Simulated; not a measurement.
CdTe under load (space group I-4m2), r2SCAN with spin-orbit coupling, rigid bands run with an electronic-structure code. Condition of this run: uniaxial stress along [001] of 2.5 GPa (compression positive) (the target of the relaxation). Under it the computed cell has flattened far beyond a small elastic strain: its half-edges are 2.49 Å along [001] and 3.57 Å across, which would be equal in cubic zinc blende. The values below belong to this strongly distorted structure, not to slightly strained zinc blende. Band gap 0.56 eV, N_c = 1.70e19 cm⁻³ and N_v = 7.03e18 cm⁻³ at 300 K, conductivity masses along y (a = (0.00, 3.57, 2.49) Å; b = (3.57, 0.00, 2.49) Å; c = (3.57, 3.57, 0.00) Å) of 0.288 mₑ (electrons) and 0.603 mₑ (holes). Take k_BT = 0.02585 eV.

What thermal injection velocity √(2k_BT/πm) limits a ballistic channel along the direction named?

1.00e7 cm/s for electrons and 6.93e6 cm/s for holes, a ratio of √(m_h/m_e) = 1.45, for dilute carriers.

Find the intrinsic carrier density and the intrinsic Fermi level.

n_i = √(N_c N_v) exp(−E_g/2k_BT) = 1.09e19 × exp(−10.83) = 2.2e14 cm⁻³. The level lies (k_BT/2) ln(N_v/N_c) = -11 meV from mid-gap (positive towards the conduction band). Each 0.1 eV added to the gap lowers n_i by a factor of 6.9.

What built-in voltage has an abrupt junction with N_A = 1e17 and N_D = 1e18 cm⁻³, all dopants ionised?

V_bi = E_g/e − (k_BT/e) ln(N_c N_v/(N_A N_D)) = 0.56 − 0.02585 × 7.09 = 0.38 V, for the computed gap.

Rigid bands with the computed gap; masses take one relaxation time for all states. Geometry: cell and atoms relaxed with PBEsol.
